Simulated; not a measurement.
**Computed paths: interstitial H in polar orthorhombic ZrO2 with all lengths changed by -1 %, charge state +1**

System: interstitial H in polar orthorhombic ZrO2 with all lengths changed by -1 % (charge state +1). Method: PBE, PAW (plane waves to 420 eV).

96-site cell at the strained lattice (strain from the relaxed PBE one, atoms relaxed), the Γ point alone, smearing 0.01 eV, spin-restricted, no finite-size correction. Static, classical nuclei. The host's phase is taken as given; its stability against other phases was not computed. The charge state is imposed; whether it is stable for some Fermi level was not computed. Sites that were not tried may lie lower.

Barriers: single points on a 2×2×2 k-point mesh shifted by half a step at the bands' geometries.

| Route | Start site over the lowest site run (eV) | Hop (Å) | Forward barrier (eV) | Backward barrier (eV) | Neighbours at the start | Neighbours at the saddle | Saddle order | Forward, on the band's own sampling (eV) |
|---|---|---|---|---|---|---|---|---|
| one H atom jumps by itself | 0.00 | 1.31 | 0.40 | 0.20 | O at 0.98, O at 1.93 Å | O at 1.21, O at 1.25, O at 2.17; Zr at 2.10 Å | not checked | 0.40 |
| one H atom jumps by itself | 0.20 | 2.70 | 0.76 | 0.76 | O at 1.00, O at 1.74, O at 2.02 Å | O at 1.00, O at 1.82, O at 1.98; Zr at 2.08, Zr at 2.14 Å | not checked | 0.76 |

Paths come from CI-NEB runs. Of the routes that converged and passed our checks, the lowest saddle point lies 0.40 eV above the lowest of the sites run (one H atom jumps by itself); other sites, such as split forms, and other routes may lie lower.  A further band (one H atom jumps by itself, 3.46 Å) gave 0.86 eV forward on its own sampling, 0.86 eV above the lowest site run, but a shoulder points to a second hump between its images, so it is not taken as a result.

The whole set of runs took very roughly 2.2 core-hours.
